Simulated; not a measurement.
**WS2, point defects**

The reference is a 12-atom supercell of WS$_{2}$ in the 2H-MoS2 type structure (space group P6_3/mmc, No. 194; layered, stacked along the Cartesian z axis) at its relaxed geometry.

```yaml
crystal:
  lattice:
    - [4.73144, -2.73170, 0.00000]
    - [1.57715, 2.73170, 0.00000]
    - [0.00000, 0.00000, 12.14086]
  atoms:
    - { symbol: W, position: [0.83333, 0.50000, 0.25000] }
    - { symbol: W, position: [0.33333, 0.00000, 0.25000] }
    - { symbol: W, position: [0.16667, 0.50000, 0.75000] }
    - { symbol: W, position: [0.66667, 0.00000, 0.75000] }
    - { symbol: S, position: [0.83333, 0.50000, 0.62030] }
    - { symbol: S, position: [0.33333, 0.00000, 0.62030] }
    - { symbol: S, position: [0.16667, 0.50000, 0.12030] }
    - { symbol: S, position: [0.66667, 0.00000, 0.12030] }
    - { symbol: S, position: [0.16667, 0.50000, 0.37970] }
    - { symbol: S, position: [0.66667, 0.00000, 0.37970] }
    - { symbol: S, position: [0.83333, 0.50000, 0.87970] }
    - { symbol: S, position: [0.33333, 0.00000, 0.87970] }
```

One neutral defect a cell, atoms relaxed at fixed cell.

Levels (PAW, earlier PAW set): PBE-D3(BJ) (420 eV, scalar-relativistic without spin-orbit coupling); PBEsol-D3(BJ) (420 eV, without spin-orbit coupling).

The base cell above is that of PBE-D3(BJ); each level relaxes its own structures.

```tsv
case	pressure, PBE-D3(BJ)	pressure, PBEsol-D3(BJ)
Se on a S site	1.2 GPa	1.4 GPa
Pb on a S site	2.9 GPa	3.9 GPa
W vacancy	1.5 GPa	1.1 GPa
Re on a W site	-0.5 GPa	-0.9 GPa
```

The two levels differ by at most about 1 GPa. Both put Pb on a S site highest and Re on a W site lowest, but they swap the order of Se on a S site and the W vacancy. A positive pressure means that the fixed cell is under compression.

The magnetic state is the one reached from the starting moments; the real material's order can differ, and small cells can't hold many antiferromagnetic ones. The cell is small, so the values are those of an ordered compound at a high defect concentration; dilute-limit values will differ. A case with no gap was solved on a k-mesh chosen for an insulator, which is coarse for it. Starting moments died away, wholly or in part, for Se on a S site, Pb on a S site, W vacancy and Re on a W site; another magnetic solution may exist.
